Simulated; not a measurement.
Starting geometry of a relaxation of a model of amorphous Hf22Si22O88 on silicon (001), as an ab initio quench left it, thermal displacements included (the thermostat lags, so the frame can be far hotter than the set 300 K). It is a model cell: composition and starting density were chosen by hand. Two of the O atoms (O190 and O198) sit inside the silicon crystal, not in the film.

```yaml
crystal:
  lattice:
    - [11.60360, 0.00000, 0.00000]
    - [0.00000, 11.60360, 0.00000]
    - [0.00000, 0.00000, 26.71754]
  atoms:
    - { symbol: Si, position: [0.15776, 0.18650, 0.01577] }
    - { symbol: Si, position: [0.15894, 0.53565, 0.01979] }
    - { symbol: Si, position: [0.23861, 0.86407, 0.00851] }
    - { symbol: Si, position: [0.49945, 0.17641, 0.00858] }
    - { symbol: Si, position: [0.51235, 0.50246, 0.01065] }
    - { symbol: Si, position: [0.43358, 0.84045, 0.00607] }
    - { symbol: Si, position: [0.91804, 0.17089, 0.99431] }
    - { symbol: Si, position: [0.79359, 0.50284, 0.01483] }
    - { symbol: Si, position: [0.82210, 0.83713, 0.00393] }
    - { symbol: Si, position: [0.17397, 0.02549, 0.06938] }
    - { symbol: Si, position: [0.15372, 0.35573, 0.07063] }
    - { symbol: Si, position: [0.17274, 0.69941, 0.06185] }
    - { symbol: Si, position: [0.49842, 0.99926, 0.05237] }
    - { symbol: Si, position: [0.48743, 0.33217, 0.06440] }
    - { symbol: Si, position: [0.49747, 0.67711, 0.06343] }
    - { symbol: Si, position: [0.84115, 0.01564, 0.05511] }
    - { symbol: Si, position: [0.84915, 0.31917, 0.05358] }
    - { symbol: Si, position: [0.82544, 0.66546, 0.06287] }
    - { symbol: Si, position: [0.00000, 0.00000, 0.11360] }
    - { symbol: Si, position: [0.00000, 0.33334, 0.11360] }
    - { symbol: Si, position: [0.00000, 0.66669, 0.11360] }
    - { symbol: Si, position: [0.33334, 0.00000, 0.11360] }
    - { symbol: Si, position: [0.33334, 0.33334, 0.11360] }
    - { symbol: Si, position: [0.33334, 0.66669, 0.11360] }
    - { symbol: Si, position: [0.66669, 0.00000, 0.11360] }
    - { symbol: Si, position: [0.66669, 0.33334, 0.11360] }
    - { symbol: Si, position: [0.66669, 0.66669, 0.11360] }
    - { symbol: Si, position: [0.00000, 0.16667, 0.16476] }
    - { symbol: Si, position: [0.00000, 0.50002, 0.16476] }
    - { symbol: Si, position: [0.00000, 0.83336, 0.16476] }
    - { symbol: Si, position: [0.33334, 0.16667, 0.16476] }
    - { symbol: Si, position: [0.33334, 0.50002, 0.16476] }
    - { symbol: Si, position: [0.33334, 0.83336, 0.16476] }
    - { symbol: Si, position: [0.66669, 0.16667, 0.16476] }
    - { symbol: Si, position: [0.66669, 0.50002, 0.16476] }
    - { symbol: Si, position: [0.66669, 0.83336, 0.16476] }
    - { symbol: Si, position: [0.16667, 0.16667, 0.21596] }
    - { symbol: Si, position: [0.16667, 0.50002, 0.21596] }
    - { symbol: Si, position: [0.16667, 0.83336, 0.21596] }
    - { symbol: Si, position: [0.50002, 0.16667, 0.21596] }
    - { symbol: Si, position: [0.50002, 0.50002, 0.21596] }
    - { symbol: Si, position: [0.50002, 0.83336, 0.21596] }
    - { symbol: Si, position: [0.83336, 0.16667, 0.21596] }
    - { symbol: Si, position: [0.83336, 0.50002, 0.21596] }
    - { symbol: Si, position: [0.83336, 0.83336, 0.21596] }
    - { symbol: Si, position: [0.16667, 0.00000, 0.26713] }
    - { symbol: Si, position: [0.16667, 0.33334, 0.26713] }
    - { symbol: Si, position: [0.16667, 0.66669, 0.26713] }
    - { symbol: Si, position: [0.50002, 0.00000, 0.26713] }
    - { symbol: Si, position: [0.50002, 0.33334, 0.26713] }
    - { symbol: Si, position: [0.50002, 0.66669, 0.26713] }
    - { symbol: Si, position: [0.83336, 0.00000, 0.26713] }
    - { symbol: Si, position: [0.83336, 0.33334, 0.26713] }
    - { symbol: Si, position: [0.83336, 0.66669, 0.26713] }
    - { symbol: Si, position: [0.00000, 0.00000, 0.31833] }
    - { symbol: Si, position: [0.00000, 0.33334, 0.31833] }
    - { symbol: Si, position: [0.00000, 0.66669, 0.31833] }
    - { symbol: Si, position: [0.33334, 0.00000, 0.31833] }
    - { symbol: Si, position: [0.33334, 0.33334, 0.31833] }
    - { symbol: Si, position: [0.33334, 0.66669, 0.31833] }
    - { symbol: Si, position: [0.66669, 0.00000, 0.31833] }
    - { symbol: Si, position: [0.66669, 0.33334, 0.31833] }
    - { symbol: Si, position: [0.66669, 0.66669, 0.31833] }
    - { symbol: Si, position: [0.98540, 0.16059, 0.37189] }
    - { symbol: Si, position: [0.97906, 0.50757, 0.36725] }
    - { symbol: Si, position: [0.98675, 0.83360, 0.37504] }
    - { symbol: Si, position: [0.30999, 0.16852, 0.37054] }
    - { symbol: Si, position: [0.32915, 0.50517, 0.36358] }
    - { symbol: Si, position: [0.32323, 0.84120, 0.37729] }
    - { symbol: Si, position: [0.66325, 0.16724, 0.37339] }
    - { symbol: Si, position: [0.66938, 0.51218, 0.36727] }
    - { symbol: Si, position: [0.66163, 0.84151, 0.36397] }
    - { symbol: Si, position: [0.15458, 0.12837, 0.42219] }
    - { symbol: Si, position: [0.14772, 0.51481, 0.41099] }
    - { symbol: Si, position: [0.15654, 0.80298, 0.42280] }
    - { symbol: Si, position: [0.47735, 0.20902, 0.41174] }
    - { symbol: Si, position: [0.49974, 0.48572, 0.40526] }
    - { symbol: Si, position: [0.51594, 0.84857, 0.42399] }
    - { symbol: Si, position: [0.82574, 0.14316, 0.42598] }
    - { symbol: Si, position: [0.82613, 0.52249, 0.42360] }
    - { symbol: Si, position: [0.83628, 0.88000, 0.42927] }
    - { symbol: Hf, position: [0.59131, 0.63612, 0.59574] }
    - { symbol: Hf, position: [0.61404, 0.65827, 0.83057] }
    - { symbol: Hf, position: [0.31631, 0.24759, 0.71586] }
    - { symbol: Hf, position: [0.77190, 0.86538, 0.65682] }
    - { symbol: Hf, position: [0.71985, 0.54552, 0.69285] }
    - { symbol: Hf, position: [0.55710, 0.41619, 0.78829] }
    - { symbol: Hf, position: [0.25902, 0.24980, 0.54019] }
    - { symbol: Hf, position: [0.57739, 0.08151, 0.67429] }
    - { symbol: Hf, position: [0.69914, 0.96358, 0.90263] }
    - { symbol: Hf, position: [0.29255, 0.52150, 0.81742] }
    - { symbol: Hf, position: [0.89651, 0.06064, 0.60012] }
    - { symbol: Hf, position: [0.50495, 0.35734, 0.61505] }
    - { symbol: Hf, position: [0.03101, 0.45310, 0.51082] }
    - { symbol: Hf, position: [0.78805, 0.25580, 0.68437] }
    - { symbol: Hf, position: [0.77973, 0.37095, 0.87440] }
    - { symbol: Hf, position: [0.23519, 0.96641, 0.91976] }
    - { symbol: Hf, position: [0.33558, 0.02789, 0.61997] }
    - { symbol: Hf, position: [0.30011, 0.24694, 0.84899] }
    - { symbol: Hf, position: [0.50990, 0.05552, 0.52575] }
    - { symbol: Hf, position: [0.99145, 0.08385, 0.87139] }
    - { symbol: Hf, position: [0.00950, 0.86608, 0.72369] }
    - { symbol: Hf, position: [0.15995, 0.99798, 0.51636] }
    - { symbol: Si, position: [0.00597, 0.57899, 0.74475] }
    - { symbol: Si, position: [0.00362, 0.33647, 0.61530] }
    - { symbol: Si, position: [0.03779, 0.38236, 0.71377] }
    - { symbol: Si, position: [0.19768, 0.69538, 0.52627] }
    - { symbol: Si, position: [0.45884, 0.84124, 0.90791] }
    - { symbol: Si, position: [0.93876, 0.61938, 0.95435] }
    - { symbol: Si, position: [0.15239, 0.04844, 0.79410] }
    - { symbol: Si, position: [0.77574, 0.18571, 0.53827] }
    - { symbol: Si, position: [0.39644, 0.51823, 0.51242] }
    - { symbol: Si, position: [0.35824, 0.84077, 0.80176] }
    - { symbol: Si, position: [0.23894, 0.62428, 0.72906] }
    - { symbol: Si, position: [0.70707, 0.20718, 0.97744] }
    - { symbol: Si, position: [0.71763, 0.73141, 0.48675] }
    - { symbol: Si, position: [0.86349, 0.84227, 0.81836] }
    - { symbol: Si, position: [0.73412, 0.17108, 0.80923] }
    - { symbol: Si, position: [0.32125, 0.75293, 0.63393] }
    - { symbol: Si, position: [0.34060, 0.41695, 0.95304] }
    - { symbol: Si, position: [0.32449, 0.21319, 0.96848] }
    - { symbol: Si, position: [0.04740, 0.30558, 0.82900] }
    - { symbol: Si, position: [0.03868, 0.66548, 0.84125] }
    - { symbol: Si, position: [0.51057, 0.06390, 0.79679] }
    - { symbol: Si, position: [0.79374, 0.44553, 0.58131] }
    - { symbol: O, position: [0.78848, 0.41877, 0.64461] }
    - { symbol: O, position: [0.71192, 0.70206, 0.65390] }
    - { symbol: O, position: [0.74697, 0.56755, 0.56747] }
    - { symbol: O, position: [0.85378, 0.84818, 0.75327] }
    - { symbol: O, position: [0.07068, 0.00280, 0.74745] }
    - { symbol: O, position: [0.22435, 0.17052, 0.78636] }
    - { symbol: O, position: [0.61352, 0.25133, 0.65494] }
    - { symbol: O, position: [0.95218, 0.38566, 0.86248] }
    - { symbol: O, position: [0.63052, 0.93234, 0.69776] }
    - { symbol: O, position: [0.88821, 0.61709, 0.71252] }
    - { symbol: O, position: [0.76804, 0.17499, 0.75103] }
    - { symbol: O, position: [0.33150, 0.85947, 0.87008] }
    - { symbol: O, position: [0.79887, 0.93057, 0.59019] }
    - { symbol: O, position: [0.21792, 0.12982, 0.59341] }
    - { symbol: O, position: [0.72268, 0.32635, 0.93718] }
    - { symbol: O, position: [0.51088, 0.01613, 0.60461] }
    - { symbol: O, position: [0.32266, 0.64158, 0.50645] }
    - { symbol: O, position: [0.27216, 0.65346, 0.67290] }
    - { symbol: O, position: [0.63078, 0.60423, 0.75544] }
    - { symbol: O, position: [0.14405, 0.98990, 0.43926] }
    - { symbol: O, position: [0.65936, 0.29159, 0.82230] }
    - { symbol: O, position: [0.75174, 0.77969, 0.84067] }
    - { symbol: O, position: [0.25177, 0.74638, 0.58089] }
    - { symbol: O, position: [0.18184, 0.16849, 0.48362] }
    - { symbol: O, position: [0.91086, 0.75797, 0.96807] }
    - { symbol: O, position: [0.65239, 0.50035, 0.00401] }
    - { symbol: O, position: [0.28468, 0.88252, 0.65521] }
    - { symbol: O, position: [0.08178, 0.96334, 0.90969] }
    - { symbol: O, position: [0.52661, 0.15516, 0.74592] }
    - { symbol: O, position: [0.07939, 0.61792, 0.53416] }
    - { symbol: O, position: [0.09539, 0.69787, 0.73060] }
    - { symbol: O, position: [0.69864, 0.38379, 0.72920] }
    - { symbol: O, position: [0.17521, 0.64021, 0.83614] }
    - { symbol: O, position: [0.33801, 0.39604, 0.89082] }
    - { symbol: O, position: [0.88259, 0.45300, 0.47475] }
    - { symbol: O, position: [0.53321, 0.93323, 0.47898] }
    - { symbol: O, position: [0.47116, 0.50570, 0.56644] }
    - { symbol: O, position: [0.40453, 0.35713, 0.67316] }
    - { symbol: O, position: [0.15564, 0.65394, 0.42848] }
    - { symbol: O, position: [0.15662, 0.45336, 0.46429] }
    - { symbol: O, position: [0.96349, 0.87540, 0.65852] }
    - { symbol: O, position: [0.82991, 0.01067, 0.44066] }
    - { symbol: O, position: [0.65199, 0.05093, 0.81729] }
    - { symbol: O, position: [0.82910, 0.53755, 0.95095] }
    - { symbol: O, position: [0.41241, 0.23772, 0.57762] }
    - { symbol: O, position: [0.93946, 0.43917, 0.57939] }
    - { symbol: O, position: [0.94262, 0.14976, 0.93464] }
    - { symbol: O, position: [0.18043, 0.37442, 0.82274] }
    - { symbol: O, position: [0.46709, 0.55640, 0.82866] }
    - { symbol: O, position: [0.64232, 0.15266, 0.52983] }
    - { symbol: O, position: [0.25292, 0.94098, 0.78703] }
    - { symbol: O, position: [0.51931, 0.34122, 0.41280] }
    - { symbol: O, position: [0.83765, 0.19012, 0.85322] }
    - { symbol: O, position: [0.36969, 0.10691, 0.68245] }
    - { symbol: O, position: [0.01526, 0.02518, 0.55379] }
    - { symbol: O, position: [0.58386, 0.73782, 0.44882] }
    - { symbol: O, position: [0.98976, 0.63716, 0.89411] }
    - { symbol: O, position: [0.16195, 0.30861, 0.70611] }
    - { symbol: O, position: [0.93508, 0.21930, 0.63000] }
    - { symbol: O, position: [0.52921, 0.96123, 0.90571] }
    - { symbol: O, position: [0.09626, 0.32339, 0.56259] }
    - { symbol: O, position: [0.67980, 0.49986, 0.84318] }
    - { symbol: O, position: [0.16585, 0.80713, 0.48847] }
    - { symbol: O, position: [0.24141, 0.51316, 0.96836] }
    - { symbol: O, position: [0.07300, 0.72683, 0.22234] }
    - { symbol: O, position: [0.76772, 0.08789, 0.65635] }
    - { symbol: O, position: [0.97373, 0.58697, 0.80195] }
    - { symbol: O, position: [0.43946, 0.16530, 0.47332] }
    - { symbol: O, position: [0.46266, 0.92808, 0.79978] }
    - { symbol: O, position: [0.45434, 0.73151, 0.62173] }
    - { symbol: O, position: [0.72607, 0.09899, 0.93950] }
    - { symbol: O, position: [0.86900, 0.96625, 0.85118] }
    - { symbol: O, position: [0.26560, 0.77202, 0.26183] }
    - { symbol: O, position: [0.32378, 0.96748, 0.54009] }
    - { symbol: O, position: [0.03640, 0.56487, 0.98775] }
    - { symbol: O, position: [0.99429, 0.79220, 0.82779] }
    - { symbol: O, position: [0.74521, 0.34483, 0.54496] }
    - { symbol: O, position: [0.38473, 0.36541, 0.77750] }
    - { symbol: O, position: [0.80782, 0.64824, 0.45381] }
    - { symbol: O, position: [0.49424, 0.50217, 0.47156] }
    - { symbol: O, position: [0.98252, 0.32184, 0.77152] }
    - { symbol: O, position: [0.27202, 0.13687, 0.91408] }
    - { symbol: O, position: [0.44421, 0.14359, 0.84334] }
    - { symbol: O, position: [0.31729, 0.40289, 0.51798] }
    - { symbol: O, position: [0.72514, 0.86673, 0.96079] }
    - { symbol: O, position: [0.84742, 0.19579, 0.48284] }
    - { symbol: O, position: [0.53299, 0.73691, 0.88435] }
    - { symbol: O, position: [0.59591, 0.50907, 0.64216] }
```

Method: PBE, scalar-relativistic without spin-orbit coupling (plane waves to 420 eV, PAW). Sampling: the zone centre alone; Fermi-Dirac width 0.05 eV; no spin polarisation. The cell may change along c alone.

Neighbours within Si-Si 2.60 Å, Si-Hf 2.89 Å, Si-O 1.96 Å, Hf-Hf 3.34 Å, Hf-O 2.74 Å, O-O 1.58 Å count as bonded. Two cations that share two anions don't count as bonded, nor two that share one unless they lie closer than Si-Si 2.38 Å, Si-Hf 2.81 Å, Hf-Hf 3.25 Å.

### Question
What does the relaxation do?

### Answer
The energy falls by 114 meV/atom in 42 steps, and the largest force component goes from 4.66 to 0.021 eV/Å. The calculation finished and met its thresholds. The volume changes by -1.8 %, to 3531.5 Å³ (the energy change holds a step of up to some meV/atom where a fresh plane-wave basis is taken at the new cell). Stress components of up to 1.4 GPa stay. Mean coordination at one set of cut-offs (metal atoms count anions alone where O, N, F or Cl are present; crystal and film together): Si 3.86 to 3.95, Hf 5.05 to 5.45, O 2.36 to 2.45. A later run seeded with moments lost them.

### Question
Which 12 atoms move most, and how (Å, apart from the cell's own change and a common shift)?

### Answer

```json
[
 {"atom": "O176", "dx": "-0.27", "dy": "0.41", "dz": "1.35"},
 {"atom": "O198", "dx": "-0.23", "dy": "-0.80", "dz": "0.77"},
 {"atom": "O156", "dx": "0.60", "dy": "0.95", "dz": "-0.13"},
 {"atom": "Si113", "dx": "-0.18", "dy": "0.41", "dz": "0.65"},
 {"atom": "O200", "dx": "0.24", "dy": "-0.38", "dz": "-0.62"},
 {"atom": "Si7", "dx": "-0.71", "dy": "0.08", "dz": "0.24"},
 {"atom": "O137", "dx": "0.17", "dy": "0.15", "dz": "0.71"},
 {"atom": "O166", "dx": "-0.16", "dy": "0.72", "dz": "0.11"},
 {"atom": "O172", "dx": "0.02", "dy": "0.54", "dz": "0.48"},
 {"atom": "Si104", "dx": "0.19", "dy": "-0.23", "dz": "-0.59"},
 {"atom": "Hf101", "dx": "-0.28", "dy": "0.44", "dz": "0.33"},
 {"atom": "O159", "dx": "0.37", "dy": "0.43", "dz": "-0.11"}
]
```
